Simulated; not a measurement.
Base system: VN in the rock salt structure (space group Fm-3m, No. 225; a = 4.118 Å; relaxed with 0.1 eV smearing). Axes: x, y, z lie along the cube axes.

Computed with DFT with PBE, PAW potentials and a 420 eV plane-wave cutoff, no SOC.

One thing is altered: uniaxial strain ε_xx = +1.66 %, all other strain components held at zero, atoms relaxed at fixed cell.

### Question
Predict the stress tensor and what it implies for the stiffness.

### Answer
Stress of the strained cell less that of the base (GPa, compression positive):
```
   -9.1     0.0     0.0
    0.0    -2.6     0.0
    0.0     0.0    -2.6
```

Then −Δσ_ii/ε with ε = 0.0166 gives secant stiffness values (nonlinear terms included at this strain): C11 ≈ 548 GPa, C12 ≈ 158 GPa and C13 ≈ 158 GPa.

As a check, the harmonic strain energy −½ V₀ Δσ:ε is 4.1 meV/atom; the computed energy rise is 4.3 meV/atom.

Stability against distortions was not tested. The final runs are not spin-polarised.
